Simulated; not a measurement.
Where the default PAW files enter, the runs use the earlier of the program's two default sets.

Input:

```
LiTaO3
1.0
    5.13396     0.00000     0.00000
    2.56698     4.83802     0.00000
    2.56698    -1.36200     4.23239
Li Ta O
2 2 6
Direct
  0.43356   0.84966   0.28322
  0.43356   0.34966   0.78322
  0.00109   0.99837   0.99946
  0.00109   0.49837   0.49946
  0.51896   0.70551   0.61431
  0.16122   0.70551   0.22447
  0.90880   0.70551   0.86673
  0.16122   0.20551   0.11431
  0.90880   0.20551   0.72447
  0.51896   0.20551   0.36673
```

Space group of this cell: R3c. The cell is taken as given; by PBEsol its mean pressure is -1.4 GPa.

Calculation: PBEsol (plane waves, PAW).

The current runs along the normal of the first two printed vectors; no spin-orbit coupling. Scaled by the factor s: the length along the current (ions clamped). Meshes 8×8×8 and 8×6 across the current in all rows.

```json
[
 {"s": "0.97", "mean pressure (GPa)": "6.3", "slowest mid-gap decay constant κ (1/Å)": "0.403"},
 {"s": "1.00", "mean pressure (GPa)": "-1.4", "slowest mid-gap decay constant κ (1/Å)": "0.391"},
 {"s": "1.03", "mean pressure (GPa)": "-7.7", "slowest mid-gap decay constant κ (1/Å)": "?"}
]
```

Q: Take the slope of the slowest mid-gap decay constant κ against ln s from the two given rows, extrapolate to s = 1.03, and say what the run there gives.

A: Slope = (0.403 − 0.391) / ln 0.97 = -0.394 1/Å. The line gives 0.391 + (-0.394) × ln 1.03 = 0.379 1/Å. The run gives 0.380 1/Å, which agrees with the line within the rounding of the given values.
